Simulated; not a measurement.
An input for SrSnO3/NaTaO3 cubic perovskite (001) superlattice Na4Sn5Sr4Ta3O24 on SrSnO3, with like interfaces (SrSnO3 and NaTaO3 held in this type, which need not be the stable form; untilted and non-polar, as the cell's symmetry holds it, where a distortion can lie lower):

Input:
```yaml
crystal:
  lattice:
    - [4.106953475, 0.0, 0.0]
    - [0.0, 4.106953475, 0.0]
    - [0.0, 0.0, 32.082701153]
  atoms:
    - { symbol: Sr, position: [0.0, 0.0, 0.0640057] }
    - { symbol: O, position: [0.5, 0.5, 0.0640057] }
    - { symbol: Sn, position: [0.5, 0.5, 0.1280115] }
    - { symbol: O, position: [0.5, 0.0, 0.1280115] }
    - { symbol: O, position: [0.0, 0.5, 0.1280115] }
    - { symbol: Sr, position: [0.0, 0.0, 0.1920172] }
    - { symbol: O, position: [0.5, 0.5, 0.1920172] }
    - { symbol: Sn, position: [0.5, 0.5, 0.2560229] }
    - { symbol: O, position: [0.5, 0.0, 0.2560229] }
    - { symbol: O, position: [0.0, 0.5, 0.2560229] }
    - { symbol: Sr, position: [0.0, 0.0, 0.3200287] }
    - { symbol: O, position: [0.5, 0.5, 0.3200287] }
    - { symbol: Sn, position: [0.5, 0.5, 0.3840344] }
    - { symbol: O, position: [0.5, 0.0, 0.3840344] }
    - { symbol: O, position: [0.0, 0.5, 0.3840344] }
    - { symbol: Sr, position: [0.0, 0.0, 0.4480401] }
    - { symbol: O, position: [0.5, 0.5, 0.4480401] }
    - { symbol: Sn, position: [0.5, 0.5, 0.5120458] }
    - { symbol: O, position: [0.5, 0.0, 0.5120458] }
    - { symbol: O, position: [0.0, 0.5, 0.5120458] }
    - { symbol: Na, position: [0.0, 0.0, 0.5743307] }
    - { symbol: O, position: [0.5, 0.5, 0.5743307] }
    - { symbol: Ta, position: [0.5, 0.5, 0.6348948] }
    - { symbol: O, position: [0.5, 0.0, 0.6348948] }
    - { symbol: O, position: [0.0, 0.5, 0.6348948] }
    - { symbol: Na, position: [0.0, 0.0, 0.6954589] }
    - { symbol: O, position: [0.5, 0.5, 0.6954589] }
    - { symbol: Ta, position: [0.5, 0.5, 0.7560229] }
    - { symbol: O, position: [0.5, 0.0, 0.7560229] }
    - { symbol: O, position: [0.0, 0.5, 0.7560229] }
    - { symbol: Na, position: [0.0, 0.0, 0.816587] }
    - { symbol: O, position: [0.5, 0.5, 0.816587] }
    - { symbol: Ta, position: [0.5, 0.5, 0.877151] }
    - { symbol: O, position: [0.5, 0.0, 0.877151] }
    - { symbol: O, position: [0.0, 0.5, 0.877151] }
    - { symbol: Na, position: [0.0, 0.0, 0.9377151] }
    - { symbol: O, position: [0.5, 0.5, 0.9377151] }
    - { symbol: Sn, position: [0.5, 0.5, 0.0] }
    - { symbol: O, position: [0.5, 0.0, 0.0] }
    - { symbol: O, position: [0.0, 0.5, 0.0] }
basis:
  ecutwfc: 420
  ecutrho_ratio: 4
  xc_grid: 2
kpoints:
  mp_grid: { grid: [9, 9, 1] }
hamiltonian:
  xc: pbe
  dispersion: none
  pseudopotentials: { kind: paw }
scf:
  n_extra_bands: 43
  occupations: { method: fermi_dirac, width: 0.05 }
output:
  forces: true
  stress: true
  eigenstates:
    kpoints:
      - [0, 0, 0]
      - [0, 0, 0.5]
      - [0.5, 0.5, 0]
      - [0.5, 0, 0]
      - [0, 0.5, 0]
    e_range: [-4.0, 6.0]
    localisation: true
relax:
  f_tol: 0.02
  max_steps: 60
  cell: { fix: [a, b, angles], stress_tol: 0.08 }
```

All values below come from PBE (plane waves to 420 eV, PAW). Spin–orbit coupling is left out; the runs are not spin-polarised. Its k-point mesh 9×9×1, Fermi–Dirac width 0.05 eV.

**Question.** Write the closing report of this run, without the band table and long remarks, to eight decimals at most.

**Answer.** 
```
SCF converged after 6 iterations
Free energy (F): -93688.057549 eV
Harris-Foulkes:  -93688.057549 eV  (|F-HF|=2.47e-10)
Internal energy: -93687.958557 eV  (E = F + TS)
E sigma→0 (E₀):  -93688.008053 eV
Entropy (-TS):   -0.098992 eV (-2.475 meV/atom)
Fermi energy:    7.703843 eV
--- Per-component energies (eV) ---
  E_band       = -2163.427325
  E_kinetic    = 7689.030834
  E_local      = -22301.691722  (includes V_loc(G=0)·N_el)
  E_nonlocal   = 2313.572545
  E_hartree    = 8853.421723
  E_xc         = -5172.878159
  E_vxc        = -4185.613345  (∫ρ·V_xc dr)
  E_paw        = -61555.198761  (= ΣΔE_a)
  E_vpaw       = -3385.628219  (= ΣTr[D̂ρ^β])
  E_aug_tail   = 0.058919  (compensation charges beyond the density's cutoff)
  E_ewald      = -23514.273937
  E_smearing   = -0.098992  (= −TS)
  E_closure    = 0.000000  (closes the sum)
  Σ components = -93688.057549   (vs F -93688.057549, Δ=0.00e0)
--- Forces (eV/Å), atoms counted from 1 ---
  atom   1  Sr     0.00000000     0.00000000     0.00033783
  atom   2  O      0.00000000     0.00000000    -0.00206252
  atom   3  Sn     0.00000000     0.00000000    -0.00227705
  atom   4  O      0.00000000     0.00000000     0.00109309
  atom   5  O      0.00000000     0.00000000     0.00109309
  atom   6  Sr     0.00000000     0.00000000     0.00001143
  atom   7  O      0.00000000     0.00000000     0.00020412
  atom   8  Sn     0.00000000    0.00000000     0.00000000
  atom   9  O      0.00000000     0.00000000     0.00000000
  atom  10  O      0.00000000    0.00000000     0.00000000
  atom  11  Sr     0.00000000     0.00000000    -0.00001143
  atom  12  O      0.00000000     0.00000000    -0.00020412
  atom  13  Sn     0.00000000     0.00000000     0.00227705
  atom  14  O      0.00000000     0.00000000    -0.00109309
  atom  15  O      0.00000000     0.00000000    -0.00109309
  atom  16  Sr     0.00000000     0.00000000    -0.00033783
  atom  17  O      0.00000000     0.00000000     0.00206252
  atom  18  Sn     0.00000000     0.00000000    -0.00308389
  atom  19  O      0.00000000     0.00000000     0.00088008
  atom  20  O      0.00000000     0.00000000     0.00088008
  atom  21  Na    0.00000000     0.00000000    -0.00079657
  atom  22  O      0.00000000     0.00000000    -0.00044450
  atom  23  Ta     0.00000000     0.00000000     0.00090085
  atom  24  O      0.00000000     0.00000000    -0.00130565
  atom  25  O     0.00000000     0.00000000    -0.00130565
  atom  26  Na     0.00000000     0.00000000     0.00246420
  atom  27  O      0.00000000     0.00000000     0.00022237
  atom  28  Ta     0.00000000     0.00000000     0.00000000
  atom  29  O      0.00000000     0.00000000     0.00000000
  atom  30  O      0.00000000    0.00000000     0.00000000
  atom  31  Na     0.00000000     0.00000000    -0.00246420
  atom  32  O      0.00000000     0.00000000    -0.00022237
  atom  33  Ta     0.00000000     0.00000000    -0.00090085
  atom  34  O      0.00000000     0.00000000     0.00130565
  atom  35  O      0.00000000     0.00000000     0.00130565
  atom  36  Na     0.00000000     0.00000000     0.00079657
  atom  37  O      0.00000000     0.00000000     0.00044450
  atom  38  Sn     0.00000000     0.00000000     0.00308389
  atom  39  O      0.00000000     0.00000000    -0.00088008
  atom  40  O      0.00000000     0.00000000    -0.00088008
  max |Σ_I F_I| component: 1.04e-17 eV/Å
--- Stress (GPa, compression-positive) ---
       -4.885232       0.000000       0.000000
        0.000000      -4.885232       0.000000
        0.000000       0.000000      -0.004210
  P = ⅓ Tr σ = -3.2582 GPa (-32.582 kbar)
--- Relaxed structure (9 steps of the walk, 9 accepted, 2 SCFs on fresh bases) ---
  F+E_penalty+E_count = -93688.05754872 eV   max|allowed force component| = 3.084e-3 eV/Å   (the final SCF, on the basis selected at the relaxed cell)
  cell:  # Å, volume = 546.0377 Å³
    - [4.10695348, 0.0, 0.0]
    - [0.0, 4.10695348, 0.0]
    - [0.0, 0.0, 32.37300984]
  atoms:
    - { symbol: Sr, position: [0.0, 0.0, 0.06173789] }
    - { symbol: O, position: [0.5, 0.5, 0.06590541] }
    - { symbol: Sn, position: [0.5, 0.5, 0.12876483] }
    - { symbol: O, position: [0.5, 0.0, 0.13106906] }
    - { symbol: O, position: [0.0, 0.5, 0.13106906] }
    - { symbol: Sr, position: [0.0, 0.0, 0.19142543] }
    - { symbol: O, position: [0.5, 0.5, 0.19269592] }
    - { symbol: Sn, position: [0.5, 0.5, 0.25602292] }
    - { symbol: O, position: [0.5, 0.0, 0.25602292] }
    - { symbol: O, position: [0.0, 0.5, 0.25602292] }
    - { symbol: Sr, position: [0.0, 0.0, 0.32062041] }
    - { symbol: O, position: [0.5, 0.5, 0.31934991] }
    - { symbol: Sn, position: [0.5, 0.5, 0.38328101] }
    - { symbol: O, position: [0.5, 0.0, 0.38097677] }
    - { symbol: O, position: [0.0, 0.5, 0.38097677] }
    - { symbol: Sr, position: [0.0, 0.0, 0.45030794] }
    - { symbol: O, position: [0.5, 0.5, 0.44614043] }
    - { symbol: Sn, position: [0.5, 0.5, 0.51110303] }
    - { symbol: O, position: [0.5, 0.0, 0.50590474] }
    - { symbol: O, position: [0.0, 0.5, 0.50590474] }
    - { symbol: Na, position: [0.0, 0.0, 0.57514161] }
    - { symbol: O, position: [0.5, 0.5, 0.57431792] }
    - { symbol: Ta, position: [0.5, 0.5, 0.63385292] }
    - { symbol: O, position: [0.5, 0.0, 0.63507593] }
    - { symbol: O, position: [0.0, 0.5, 0.63507593] }
    - { symbol: Na, position: [0.0, 0.0, 0.69468304] }
    - { symbol: O, position: [0.5, 0.5, 0.69537060] }
    - { symbol: Ta, position: [0.5, 0.5, 0.75602292] }
    - { symbol: O, position: [0.5, 0.0, 0.75602292] }
    - { symbol: O, position: [0.0, 0.5, 0.75602292] }
    - { symbol: Na, position: [0.0, 0.0, 0.81736279] }
    - { symbol: O, position: [0.5, 0.5, 0.81667523] }
    - { symbol: Ta, position: [0.5, 0.5, 0.87819291] }
    - { symbol: O, position: [0.5, 0.0, 0.87696990] }
    - { symbol: O, position: [0.0, 0.5, 0.87696990] }
    - { symbol: Na, position: [0.0, 0.0, 0.93690423] }
    - { symbol: O, position: [0.5, 0.5, 0.93772792] }
    - { symbol: Sn, position: [0.5, 0.5, 0.00094280] }
    - { symbol: O, position: [0.5, 0.0, 0.00614109] }
    - { symbol: O, position: [0.0, 0.5, 0.00614109] }
```

Cost: roughly 30 core-minutes.
